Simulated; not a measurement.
**CH4 on the (0001) surface of alpha quartz (every outer O closed by H; a constructed slab, bottom: O), one in a cell of 22 Å², started at the site 'top H #2'**

Host crystal: alpha quartz, with a band gap (PBE, scalar-relativistic without spin-orbit coupling).

These are PBE with D3(BJ) dispersion (plane waves to 420 eV, PAW) values and carry that method's errors.

Model: 26-atom slab, 9.4 Å thick at the start with caps and adatoms under the adsorbate (thin: gaps and levels are the slab's own), 5x5x1 mesh, Fermi-Dirac 0.01 eV, dipole correction, 10 atoms held, the rest relaxed; no symmetry held; no spin, no spin-orbit, no U. At the end no host atom lies within bonding distance. In D3-corrected PBE it is, or lies within 0.03 eV of, the lowest of the starts that converged.

```yaml
adsorption energy against CH4(g): -0.17 eV
gap_of_the_slab_on_its_k_mesh: 5.58 eV
highest_filled_level_below_the_top_vacuum_level: 7.83 eV
change_of_the_step_from_the_bottom_to_the_top_vacuum_level_against_the_clean_slab: -0.12 eV
energy_released_by_relaxation: 0.54 eV
height of the binding atom over the mean of the host atoms within 0.3 Å of the top one: 2.510 Å
nearest_host_atoms_of_the_binding_atom: H at 3.33 Å, H at 3.50 Å, O at 3.71 Å
largest_move_of_a_host_atom: 0.13 Å
caution: the clean host was not checked against rearrangement in a larger or rattled cell
note: in the relaxation the adsorbate left its starting site by 2.2 Å
cost: roughly 30 core-minutes
```

A negative adsorption energy means that the adsorbate is more stable on the surface than in its reference.
